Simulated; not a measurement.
Cost and result by functional for the adsorption energy of F on the 1x1 (0001) surface of corundum (cut with top plane Al), one in a 1x1 cell, started at the site 'top O', in the program (plane waves, PAW). Single points on the PBE structure, on one kind of machine; costs are rough ratios of the slab run's core time (references not counted) to the cheapest single point. r2SCAN's cost holds its higher cutoff (500 against 420 eV). Differences are taken against r2SCAN for comparison alone: no measured value is at hand, so the table doesn't rank accuracy. The points keep PBE's geometry, so the relaxation of a polaron and the settling of charge on one site are left out.

Host crystal: corundum, with a band gap (PBE, scalar-relativistic without spin-orbit coupling).

Slab: 21 atoms, 6.7 Å thick at the start under the adsorbate (thin: gaps and levels are the slab's own); k 6x6x1, smearing 0.01 eV, dipole-corrected; 9 atoms held, the rest relaxed; no symmetry held; spin-polarised, ending with about 1.0 μB a cell, a value that depends on the mesh; orders that need a larger cell were not tried, no spin-orbit, no U, no dispersion correction. The slab shows no gap over 0.04 eV on its mesh. At the end it is bonded to Al. In PBE it is, or lies within 0.03 eV of, the lowest of the starts that converged. These notes are the PBE run's. r2SCAN: The program's check for a lower electronic state was not made. Adsorption energies are against ½ F2(g). A negative adsorption energy means that the adsorbate is more stable on the surface than in its reference.

```
functional                     relative cost  adsorption energy (eV)  less r2SCAN (eV)
-----------------------------  -------------  ----------------------  ----------------
RPBE                                       1                   -2.25             -0.04
r2SCAN                                     2                   -2.21              0.00
PBE (the relaxed run's value)              –                   -2.24             -0.03
```

The values span 0.04 eV, while the single points' costs differ by a factor of roughly 2. Differences are of unrounded values.

The program is a quantum-chemistry and plane-wave code.
